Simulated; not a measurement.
Worked example: self-consistent single point of TiSi (Pm, 8 atoms in the cell) in the unnamed code.

Method: LDA (PW92), default PAW files made with PBE (plane waves; the unnamed code).

```
CELL_PARAMETERS angstrom
      6.54479     0.00000     0.00000
      0.00000     3.64990     0.00000
      0.00000     0.00000     5.01845
ATOMIC_POSITIONS crystal
  Ti 0.67568 0.25000 0.38174
  Ti 0.32432 0.75000 0.62822
  Ti 0.82432 0.75000 0.87178
  Ti 0.17568 0.25000 0.12822
  Si 0.54393 0.25000 0.85540
  Si 0.45607 0.75000 0.14460
  Si 0.95607 0.75000 0.35540
  Si 0.04393 0.25000 0.64460
```

Reference input (self-consistent single point, DFT, LDA (PW92), plane waves, default PAW files made with PBE): basis.ecutwfc = 30.9 Ry; kpoints.mp_grid.grid = 3 7 5; hamiltonian.xc = lda; hamiltonian.pseudopotentials = {kind: paw} (the program's default PAW files); scf.occupations.method = fermi_dirac; scf.occupations.width = 0.0073 Ry. This run's input differs from it in these lines:

Unnamed-code input:
```diff
@@ -18,3 +18,3 @@
 kpoints:
-  mp_grid: { grid: [3, 7, 5] }
+  mp_grid: { grid: [5, 12, 8] }
 hamiltonian:
@@ -23,3 +23,3 @@
 scf:
-  occupations: { method: fermi_dirac, width: 0.0073 Ry }
+  occupations: { method: methfessel_paxton, width: 0.0073 Ry }
 output:
```

Output (repeated stretches shortened):

```
SCF iter   1: F=—  HF=-12242.519513 eV  |F-HF|=—  |Δ(HF+E_count)|=         —  Δρ=6.21e-3  dr2=4.68e-2  ethr=1.77e-3  ⟨swp⟩=6.0  Hψ=24673  notcnv=0
all-band conjugate gradients solve this SCF's bands
preconditioner: auto → Kerker (q_TF=auto, 2.457 Å⁻¹)
SCF iter   2: F=—  HF=-12242.510642 eV  |F-HF|=—  |Δ(HF+E_count)|=   8.87e-3  S|Δr|=    0.00e0  Δρ=3.56e-3  dr2=1.21e-2  ethr=7.31e-5  ⟨swp⟩=2.0  Hψ=7717  notcnv=0  defer=1
   [... lines left out ...]
SCF iter   5: F=—  HF=-12242.507844 eV  |F-HF|=—  |Δ(HF+E_count)|=   1.86e-6  S|Δr|=    0.00e0  Δρ=4.37e-5  dr2=1.82e-6  ethr=6.44e-8  ⟨swp⟩=2.0  Hψ=7966  notcnv=0  defer=5
SCF iter   6: F=—  HF=-12242.507843 eV  |F-HF|=—  |Δ(HF+E_count)|=   2.82e-7  S|Δr|=    0.00e0  Δρ=9.39e-6  dr2=1.16e-7  ethr=2.84e-9  ⟨swp⟩=2.0  Hψ=7310  notcnv=0  defer=6
SCF iter   7: F=-12242.507843 eV  HF=-12242.507843 eV  |F-HF|=4.63e-9  |Δ(HF+E_count)|=   2.78e-8  S|Δr|=    0.00e0  Δρ=2.35e-6  dr2=7.73e-9  ethr=1.56e-10  ⟨swp⟩=9.5  Hψ=23204  notcnv=0
SCF 1 converged in 7 iterations: F = -12242.507843 eV  dr2 = 7.73e-9
Stability not checked (fill_not_monotonic)
Free energy (F): -12242.507843 eV
Internal energy: -12242.508208 eV  (E = F + TS)
E sigma→0 (E₀):  -12242.507935 eV
Entropy (-TS):   0.000365 eV (0.046 meV/atom)
Fermi energy:    12.484960 eV
--- Forces (eV/Å), atoms counted from 1 ---
  atom   1  Ti    -0.03605058     0.00000000    -0.52617785
  atom   2  Ti     0.00356291     0.00000000     0.05242328
  atom   3  Ti    -0.02047891     0.00000000     0.03621968
  atom   4  Ti     0.00395215     0.00000000     0.04540094
   [... lines left out ...]
  atom   8  Si     0.08029736     0.00000000     0.16001927
--- Stress (GPa, compression-positive) ---
       -8.223694       0.000000      -0.331133
        0.000000      -8.424824       0.000000
       -0.331133       0.000000      -8.218179
  P = ⅓ Tr σ = -8.2889 GPa (-82.889 kbar)
  The stress holds the Pulay correction. Without it, at fixed plane waves, as pw.x and ABINIT print it: P = -8.3424 GPa
```

The run converged in 7 iterations. Against the reference run the free energy rises by 6.0 meV/atom. The smearing term -TS, which differs between the two smearing methods (-0.095 eV per cell with Fermi-Dirac, 0.0004 eV here), rises by about twice as much, and a fall in the internal energy (from -12242.461 to -12242.508 eV) offsets about half of that; the energies extrapolated to zero width agree at -12242.508 eV. The pressure goes from -8.22 to -8.29 GPa, the zz stress (positive for compression) goes from -7.87 to -8.22 GPa and the largest force goes from 0.510 to 0.527 eV/Å.

The starting cell comes from a database of computed structures (which also holds hypothetical and non-ambient phases and stackings), without a prior relaxation at this level. Its lattice was rescaled by up to half a per cent. One atom was moved a little off its site on purpose. Spin polarisation is off. With a pressure of about -8 GPa the cell is away from its equilibrium volume at this level. The unnamed code's pressure includes its estimate of the finite-basis (Pulay) stress.

Cost on one core of a shared machine: roughly 60 s.
